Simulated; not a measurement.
# How far to go with the k-point mesh: Tl (P-3m1, 2 atoms in the cell)

```yaml
crystal:
  lattice:
    - [1.72481, -2.98746, 0.00000]
    - [1.72481, 2.98746, 0.00000]
    - [0.00000, 0.00000, 5.50344]
  atoms:
    - { symbol: Tl, position: [0.33333, 0.66667, 0.25909] }
    - { symbol: Tl, position: [0.66667, 0.33333, 0.75000] }
```

Computed with PBE (plane waves, PAW).

Base settings: basis.ecutwfc = 420 eV; kpoints.mp_grid.grid = 11 11 6; hamiltonian.xc = pbe; hamiltonian.pseudopotentials = {kind: paw} (the program's default PAW files); scf.occupations.method = gaussian; scf.occupations.width = 0.1 eV.

The second cell is the first with its lattice scaled by 0.98.

Only quantities that move along the ladder and can be compared are tabulated.

The count of work is k-points × plane waves × bands × iterations; it is no time. Core times come from one kind of shared machine, to one figure; runs under 30 s give none.

The starting cell has typed, rounded lattice constants, without a prior relaxation at this level. Its lattice was rescaled by up to half a per cent. One atom was moved a little off its site on purpose. In the base run, with a pressure of about 4 GPa the cell is away from its equilibrium volume at this level. The program's pressure includes its estimate of the finite-basis (Pulay) stress.

| kpoints.mp_grid.grid | free energy less the last step's (meV/atom) | energy of the compressed cell less the first (meV/atom) | pressure (GPa) | largest difference of a force vector from the last step's (eV/Å) | count of work / last | core time / last (rough) |
|---|---|---|---|---|---|---|
| 2 2 1 | 171.69 | 154.03 | 12.39 | 0.102 | 0.00084 | – |
| 2 2 2 | -650.93 | 27.72 | 1.21 | 0.003 | 0.0020 | – |
| 3 3 2 | 352.32 | 51.16 | 3.46 | 0.055 | 0.0025 | – |
| 4 4 2 | 54.49 | 74.82 | 5.49 | 0.027 | 0.0034 | – |
| 4 4 3 | 70.09 | 60.29 | 4.32 | 0.018 | 0.0038 | – |
| 5 5 3 | 11.76 | 53.68 | 3.66 | 0.057 | 0.0051 | – |
| 6 6 3 | 19.08 | 51.46 | 3.48 | 0.036 | 0.0072 | – |
| 6 6 4 | 14.22 | 51.37 | 3.46 | 0.005 | 0.010 | – |
| 7 7 4 | 33.72 | 53.71 | 3.68 | 0.130 | 0.012 | – |
| 8 8 4 | 52.38 | 59.20 | 4.17 | 0.013 | 0.015 | – |
| 9 9 5 | 12.46 | 55.38 | 3.82 | 0.000 | 0.021 | – |
| 10 10 5 | 9.04 | 54.68 | 3.77 | 0.004 | 0.024 | – |
| 11 11 6 | -2.81 | 52.43 | 3.57 | 0.021 | 0.035 | – |
| 12 12 7 | 3.03 | 52.43 | 3.56 | 0.009 | 0.047 | – |
| 13 13 7 | -0.37 | 52.90 | 3.60 | 0.001 | 0.053 | – |
| 14 14 8 | 3.57 | 52.65 | 3.58 | 0.012 | 0.071 | – |
| 16 16 9 | 1.95 | 53.09 | 3.61 | 0.004 | 0.099 | – |
| 17 17 10 | 0.13 | 52.74 | 3.58 | 0.007 | 0.12 | – |
| 19 19 11 | 0.10 | 52.56 | 3.57 | 0.001 | 0.16 | – |
| 21 21 12 | 0.26 | 52.73 | 3.58 | 0.003 | 0.22 | 0.3 |
| 24 24 13 | -0.10 | 52.62 | 3.57 | 0.002 | 0.30 | – |
| 26 26 15 | 0.43 | 52.91 | 3.60 | 0.000 | 0.40 | 0.7 |
| 29 29 16 | -0.07 | 52.76 | 3.58 | 0.001 | 0.53 | 0.5 |
| 32 32 18 | 0.20 | 52.67 | 3.58 | 0.001 | 0.72 | 1 |
| 36 36 20 | 0.00 | 52.74 | 3.58 | 0.000 | 1.0 | 1 |

Coarsest kpoints.mp_grid.grid that holds the forces within 0.01 eV/Å of the last step, with all finer ones: 16 16 9, at 0.099 of the last step's count of work; the step before is off by 0.012 eV/Å.

Coarsest kpoints.mp_grid.grid that holds the pressure within 0.05 GPa of the last step, with all finer ones: 11 11 6, at 0.035 of the last step's count of work; the step before is off by 0.19 GPa.

Coarsest kpoints.mp_grid.grid that holds the free energy within 5 meV/atom of the last step, with all finer ones: 11 11 6, at 0.035 of the last step's count of work; the step before is off by 9.0 meV/atom.

The energy difference between the two cells stays within 1 meV/atom of the last step's from 11 11 6 on, the total only from 17 17 10 on: much of the error is common to both cells and cancels.

Two neighbours can agree and both be off: 6 6 3 and 6 6 4 differ by 0.09 meV/atom in the energy of the compressed cell less the first, yet lie about 1.4 meV/atom from the last step.

Keys are those of the program.
